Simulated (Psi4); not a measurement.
Psi4 1.11, HF/def2-svp, scf_type pk: CC[Si@H](N)CN, 18 atoms. The geometry is a generated start, not checked to be a minimum at this level.

```json
{
 "task": "energy",
 "method": "scf",
 "basis": "def2-svp",
 "memory": "7 GB",
 "e_convergence": "1e-08",
 "d_convergence": "1e-07",
 "guess": "auto, which took SAD (default)",
 "diis_max_vecs": "10 (default)",
 "scf_initial_accelerator": "adiis (default)",
 "basis_functions": "148"
}
```

```xyz
18

C     -2.2068    -0.8284    -0.4155
C     -1.1328     0.1432    -0.8872
Si     0.0956     0.6899     0.4202
N      1.1530     1.8652    -0.2468
C      1.1261    -0.7645     1.0544
N      2.2308    -1.0869     0.1387
H     -2.8083    -0.3982     0.3928
H     -1.7694    -1.7639    -0.0506
H     -2.8812    -1.0744    -1.2423
H     -1.6255     1.0340    -1.2941
H     -0.5827    -0.3169    -1.7162
H     -0.6034     1.3730     1.5287
H      0.6066     2.6621    -0.5677
H      1.7516     2.2279     0.4932
H      1.5506    -0.5003     2.0283
H      0.4964    -1.6477     1.1976
H      2.7440    -0.2253    -0.0722
H      1.8556    -1.3886    -0.7613
```

The reference run uses exact four-centre integrals (scf_type = pk). Single runs; times are not shown.

Settings tried, all else as in the reference:
- scf_type = cd, cholesky_tolerance = 0.01
- scf_type = dfdirj+cosx, cosx_radial_points_final = 75, cosx_spherical_points_final = 302
- scf_type = dfdirj+snlink
- scf_type = dfdirj+cosx, cosx_radial_points_final = 25, cosx_spherical_points_final = 50
- scf_type = cd, cholesky_tolerance = 0.001
- scf_type = cd, cholesky_tolerance = 1e-06
- scf_type = dfdirj+cosx
- scf_type = cd, cholesky_tolerance = 1e-05
- scf_type = dfdirj+link
- scf_type = mem_df
- scf_type = dfdirj+cosx, cosx_radial_points_final = 50, cosx_spherical_points_final = 194
- scf_type = cd, cholesky_tolerance = 0.0001 (default)

Q: Which of these stay within 0.10 meV/atom in energy of the reference run?

A: Within it: scf_type = dfdirj+cosx, cosx_radial_points_final = 50, cosx_spherical_points_final = 194; scf_type = dfdirj+cosx, cosx_radial_points_final = 75, cosx_spherical_points_final = 302; scf_type = cd, cholesky_tolerance = 1e-06; scf_type = cd, cholesky_tolerance = 1e-05. Outside: scf_type = mem_df; scf_type = dfdirj+cosx; scf_type = dfdirj+link; scf_type = dfdirj+snlink; scf_type = cd, cholesky_tolerance = 0.0001 (default); scf_type = cd, cholesky_tolerance = 0.001; scf_type = dfdirj+cosx, cosx_radial_points_final = 25, cosx_spherical_points_final = 50; scf_type = cd, cholesky_tolerance = 0.01.

| setting | energy against the reference |
|---|---|
| scf_type = dfdirj+cosx, cosx_radial_points_final = 50, cosx_spherical_points_final = 194 | under 0.001 meV/atom |
| scf_type = dfdirj+cosx, cosx_radial_points_final = 75, cosx_spherical_points_final = 302 | −0.0017 meV/atom |
| scf_type = cd, cholesky_tolerance = 1e-06 | +0.015 meV/atom |
| scf_type = cd, cholesky_tolerance = 1e-05 | −0.026 meV/atom |
| scf_type = mem_df | +0.14 meV/atom |
| scf_type = dfdirj+cosx | −0.20 meV/atom |
| scf_type = dfdirj+link | −0.25 meV/atom |
| scf_type = dfdirj+snlink | −0.26 meV/atom |
| scf_type = cd, cholesky_tolerance = 0.0001 (default) | −0.44 meV/atom |
| scf_type = cd, cholesky_tolerance = 0.001 | +3.2 meV/atom |
| scf_type = dfdirj+cosx, cosx_radial_points_final = 25, cosx_spherical_points_final = 50 | +16 meV/atom |
| scf_type = cd, cholesky_tolerance = 0.01 | +93 meV/atom |

Total energies are compared; such shifts often cancel in part in energy differences. The DFDIRJ builders fit J, which adds its shift to that of exchange. With link exchange the total shift is −0.25 meV/atom, so the near-zero shifts of the two finer COSX grids come from errors that cancel, and don't show that these settings are nearly exact. Psi4 runs the final COSX grid once, on the density of the start grid. Also tried and not ranked: scf_type = direct (same energy as a listed run). The tolerance is a choice made for this comparison.
